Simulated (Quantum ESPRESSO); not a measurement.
Input and output of a self-consistent single point for AlN (R3m, 2 atoms in the cell) (Quantum ESPRESSO).

Level of theory: PBEsol, PseudoDojo standard norm-conserving (PBESOL) pseudopotentials (plane waves; Quantum ESPRESSO).

```yaml
crystal:
  lattice:
    - [0.00000, 2.20095, 2.20095]
    - [2.20095, 0.00000, 2.20095]
    - [2.20095, 2.20095, 0.00000]
  atoms:
    - { symbol: Al, position: [0.00656, 0.00656, 0.00656] }
    - { symbol: N, position: [0.25000, 0.25000, 0.25000] }
```

Reference input (self-consistent single point, DFT, PBEsol, plane waves, PseudoDojo standard norm-conserving (PBESOL) pseudopotentials): ecutwfc = 85 Ry; occupations = smearing; smearing = fd; degauss = 0.0036749 Ry; potentials = {Al: Al.upf, N: N.upf}; K_POINTS = automatic 10 10 10 0 0 0; conv_thr = 1e-09 Ry; mixing_beta = 0.7. This run's input differs from it in these lines:

```diff
@@ -16,3 +16,3 @@
     smearing = 'fd'
-    degauss = 0.0036749
+    degauss = 0.036749
 /
```

Log, with long lists cut:

```
     Self-consistent Calculation

     iteration #  1     ecut=    85.00 Ry     beta= 0.70

---- Real-time Memory Report at c_bands before calling an iterative solver
            74 MiB given to the printing process from OS
            41 MiB allocation reported by mallinfo(arena+hblkhd)
------------------

     total energy              =     -25.28439253 Ry
     estimated scf accuracy    <       0.56662387 Ry

     iteration #  2     ecut=    85.00 Ry     beta= 0.70

---- Real-time Memory Report at c_bands before calling an iterative solver
            81 MiB given to the printing process from OS
   [... lines left out ...]

---- Real-time Memory Report at c_bands before calling an iterative solver
            85 MiB given to the printing process from OS
            49 MiB allocation reported by mallinfo(arena+hblkhd)
------------------

     total energy              =     -25.52549363 Ry
     estimated scf accuracy    <          2.9E-09 Ry

     iteration # 11     ecut=    85.00 Ry     beta= 0.70

---- Real-time Memory Report at c_bands before calling an iterative solver
            85 MiB given to the printing process from OS
            49 MiB allocation reported by mallinfo(arena+hblkhd)
------------------
     End of self-consistent calculation

     the Fermi energy is     8.8701 ev

!    total energy              =     -25.52549363 Ry
     estimated scf accuracy    <          1.8E-10 Ry
     smearing contrib. (-TS)   =      -0.00296707 Ry
     internal energy E=F+TS    =     -25.52252656 Ry

     convergence has been achieved in  11 iterations

     Forces acting on atoms (cartesian axes, Ry/au):

     atom    1 type  1   force =    -0.01756774   -0.01756774   -0.01756774
     atom    2 type  2   force =     0.01756774    0.01756774    0.01756774

     Total force =     0.043032     Total SCF correction =     0.000001

          total   stress  (Ry/bohr**3)                   (kbar)     P=      -29.10
  -0.00019781   0.00014207   0.00014207          -29.10       20.90       20.90
   0.00014207  -0.00019781   0.00014207           20.90      -29.10       20.90
   0.00014207   0.00014207  -0.00019781           20.90       20.90      -29.10

   JOB DONE.
```

The run converged in 11 iterations. Against the reference run the free energy falls by 3.5 meV/atom, the pressure goes from -3.02 to -2.91 GPa, the largest force hardly changes (0.784 to 0.782 eV/Å) and the wider smearing leaves levels on both sides of the gap partly filled, so that no gap is read off from the occupations (the reference run gives 3.10 eV).

The starting cell is zinc-blende AlN with typed, rounded lattice constants, without a prior relaxation at this level. Its lattice was rescaled by up to half a per cent. One atom was moved a little off its site on purpose. The partly filled levels come from the wide Fermi–Dirac smearing and don't mean that the gap has closed or that the compound is a metal.
